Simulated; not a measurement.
The reference is Ta in the bcc (W type) structure (space group Im-3m, No. 229; a = 3.3206 Å; relaxed with 0.1 eV smearing). Axes: x, y, z lie along the cube axes.

Method: Kohn–Sham DFT with the PBE functional, run with PAW and 420 eV plane waves, scalar-relativistic without spin-orbit coupling, earlier PAW set.

It is then changed as follows: uniaxial strain ε_yy = +4.80 %, all other strain components held at zero; the atoms relax in the strained cell.

Question: Predict the stress tensor and what it implies for the stiffness.

Answer: Stress of the strained cell less that of the base (GPa, compression positive):
```
   -6.8     0.0     0.0
    0.0   -10.9     0.0
    0.0     0.0    -6.8
```

Then −Δσ_ii/ε with ε = 0.0480 gives secant stiffness values (nonlinear terms included at this strain): C22 ≈ 226 GPa, C12 ≈ 142 GPa and C23 ≈ 142 GPa.

As a check, the harmonic strain energy −½ V₀ Δσ:ε is 30 meV/atom; the computed energy rise is 31 meV/atom.

No phonon test of stability was made. The final runs are not spin-polarised.
